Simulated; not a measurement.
# Several settings converged on the (111) slab of Ag2S (cut from a parent of space group no. 225; 9 atoms in the cell)

```
Ag2S
1.0
    4.39590     0.00000     0.00000
    2.19795     3.80696     0.00000
    0.00000     0.00000    22.97310
Ag S
6 3
Direct
  0.33333   0.33333   0.38282
  0.66667   0.66667   0.30470
  0.66667   0.66667   0.53906
  0.00000   0.00000   0.46094
  0.00000   0.00000   0.69530
  0.33333   0.33333   0.61718
  0.00000   0.00000   0.34376
  0.33333   0.33333   0.50000
  0.66667   0.66667   0.65624
```

Base method: PBEsol, default PAW files made with PBE (plane waves).

Base settings: basis.ecutwfc = 30.9 Ry; kpoints.mp_grid.grid = 8 8 1; hamiltonian.xc = pbesol; hamiltonian.pseudopotentials = {kind: paw} (the program's default PAW files); scf.occupations.method = fermi_dirac; scf.occupations.width = 0.0073 Ry.

The count of work is k-points × plane waves × bands × iterations; it is no time. Core times come from one kind of shared machine, to one figure; runs under 30 s give none.

**The k-point mesh**

Only quantities that move along the ladder and can be compared are tabulated.

```tsv
kpoints.mp_grid.grid	free energy less the last step's (meV/atom)	largest difference of a force vector from the last step's (eV/Å)	count of work / last	core time / last (rough)
2 2 1	155.61	0.369	0.043	–
3 3 1	38.96	0.135	0.050	–
4 4 1	11.72	0.041	0.067	–
5 5 1	3.91	0.017	0.084	–
6 6 1	1.51	0.008	0.13	–
7 7 1	0.65	0.004	0.15	–
8 8 1	0.30	0.002	0.19	–
9 9 1	0.14	0.001	0.23	–
10 10 1	0.07	0.001	0.27	–
12 12 1	0.01	0.000	0.37	–
14 14 1	0.00	0.000	0.46	–
16 16 1	0.00	0.000	0.58	0.5
19 19 1	0.00	0.000	0.77	0.6
22 22 1	0.00	0.000	1.0	1
```

Coarsest kpoints.mp_grid.grid that holds the free energy within 0.5 meV/atom of the last step, with all finer ones: 8 8 1, at 0.19 of the last step's count of work; the step before is off by 0.65 meV/atom.

Coarsest kpoints.mp_grid.grid that holds the forces within 0.005 eV/Å of the last step, with all finer ones: 7 7 1, at 0.15 of the last step's count of work; the step before is off by 0.008 eV/Å.

**The depth of the slab**

On the (111) slab of Ag2S (cut from a parent of space group no. 225; 3 atoms in the cell), and deeper slabs.

Surface energy = (E_slab − N e_bulk)/2A, with e_bulk from the bulk crystal on its finest mesh (195 k-points); errors per atom of slab and bulk, whose meshes differ, grow with N. The bulk cell stands at -4.3 GPa at this level, so the slab is strained in the plane.

The mesh stays at the base's, so the ladder's end is converged at best in this setting alone.

Only quantities that move along the ladder and can be compared are tabulated.

```csv
atoms,unrelaxed surface energy (J/m²),count of work / last,core time / last (rough)
3,0.586,0.043,–
6,0.568,0.10,–
9,0.568,0.21,–
12,0.569,0.32,–
15,0.569,0.46,–
18,0.570,0.62,0.4
21,0.570,0.80,0.7
24,0.571,1.0,1
```

Smallest size that holds the unrelaxed surface energy within 0.01 J/m² of the last step, with all finer ones: 6, at 0.10 of the last step's count of work; the step before is off by 0.015 J/m².

On the base run: the starting cell comes from a database of computed structures (which also holds hypothetical and non-ambient phases and stackings), without a prior relaxation at this level. The slab is cut from that crystal, and its faces are unrelaxed. Its lattice was rescaled by up to half a per cent. Spin polarisation is off, though cut faces can carry moments; the slab shows no gap.

Keys are those of the program.
